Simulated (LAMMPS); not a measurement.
Segregation of Ag to boundaries in Cu (fcc) at 0 K.

Model: classical force field (static), pair style eam, the elements' _u3.eam files (universal-3 set of Foiles, Baskes and Daw); code LAMMPS.

```json
[
 {"boundary": "Σ11 symmetric tilt [1-10] (332)", "strongest binding": "-0.28 eV", "binding sites": "40 %", "boundary energy": "0.693 J/m²"},
 {"boundary": "Σ17 symmetric tilt [001] (410)", "strongest binding": "-0.57 eV", "binding sites": "27 %", "boundary energy": "0.899 J/m²"},
 {"boundary": "Σ17 symmetric tilt [1-10] (223)", "strongest binding": "-0.19 eV", "binding sites": "13 %", "boundary energy": "0.583 J/m²"},
 {"boundary": "Σ21 symmetric tilt [111] (4-51)", "strongest binding": "-0.37 eV", "binding sites": "53 %", "boundary energy": "0.751 J/m²"},
 {"boundary": "Σ27 symmetric tilt [1-10] (552)", "strongest binding": "-0.19 eV", "binding sites": "40 %", "boundary energy": "0.713 J/m²"},
 {"boundary": "Σ3 symmetric tilt [1-10] (112)", "strongest binding": "-0.18 eV", "binding sites": "27 %", "boundary energy": "0.558 J/m²"},
 {"boundary": "Σ37 symmetric tilt [001] (610)", "strongest binding": "-0.59 eV", "binding sites": "27 %", "boundary energy": "0.814 J/m²"},
 {"boundary": "Σ39 symmetric tilt [111] (5-72)", "strongest binding": "-0.41 eV", "binding sites": "53 %", "boundary energy": "0.867 J/m²"},
 {"boundary": "Σ51 symmetric tilt [1-10] (772)", "strongest binding": "-0.25 eV", "binding sites": "40 %", "boundary energy": "0.810 J/m²"},
 {"boundary": "Σ65 symmetric tilt [001] (810)", "strongest binding": "-0.60 eV", "binding sites": "30 %", "boundary energy": "0.731 J/m²"},
 {"boundary": "Σ89 symmetric tilt [001] (850)", "strongest binding": "-0.45 eV", "binding sites": "53 %", "boundary energy": "0.822 J/m²"}
]
```
